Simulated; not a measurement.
## Response to strain in CaF2

Start from CaF2 in the fluorite structure (space group Fm-3m, No. 225; a = 5.511 Å). Axes: x, y, z lie along the cube axes.

Strains are applied to the cell and any free atomic positions relax.

Level of theory: PBE (plane waves to 420 eV, PAW, spin-orbit coupling left out).

Candidates:
(a) isotropic strain −2.10 %
(b) uniaxial strain ε_xx = −4.70 %
(c) isotropic strain −5.95 %

Base values:

Smallest direct gap: 7.39 eV

### Question
Order them by smallest direct gap, highest first.

### Answer
(c) isotropic strain −5.95 % (8.56 eV), (a) isotropic strain −2.10 % (7.79 eV), (b) uniaxial strain ε_xx = −4.70 % (7.40 eV)

Stability against distortions was not tested.

The program is a code for electronic structure.
